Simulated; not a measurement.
System: interstitial N in beta Ge3N4 (charge state -1). The step: several atoms move together, N the farthest; the atom moves 1.11 Å along (-0.11, 0.02, -0.15) of the unit cell; the moving atom starts with neighbours Ge at 1.81, Ge at 2.04; N at 1.45 Å and ends with Ge at 1.81, Ge at 2.04; N at 1.45 Å. A PBE band (plane-wave PAW, one k-point at (0.250, 0.250, 0.250), 84 host sites, 37 SCF runs with any check of the saddle's order, static, no finite-size correction) gives a forward barrier of 0.70 eV. The saddle point's order was not checked. The charge state is imposed; whether it is stable for some Fermi level was not computed. Sites that were not tried may lie lower.

Single points at the band's start and saddle point can refine it. Rough cost of one point, in units of the band's mean SCF on the same machine:

| Level | Cost of one point |
|---|---|
| PBE, a 2×2×2 k-point mesh shifted by half a step along c | about 4 |
| r2SCAN at 500 eV, one k-point at (0.250, 0.250, 0.250) | about 3 |

Task: Which of these move the barrier by more than 0.1 eV, and how far does each move it?

Result: Not one does. PBE, a 2×2×2 k-point mesh shifted by half a step along c: -0.01 eV; r2SCAN at 500 eV, one k-point at (0.250, 0.250, 0.250): +0.06 eV. Each functional is compared with PBE at the same k-points.

The program is a code for electronic structure.
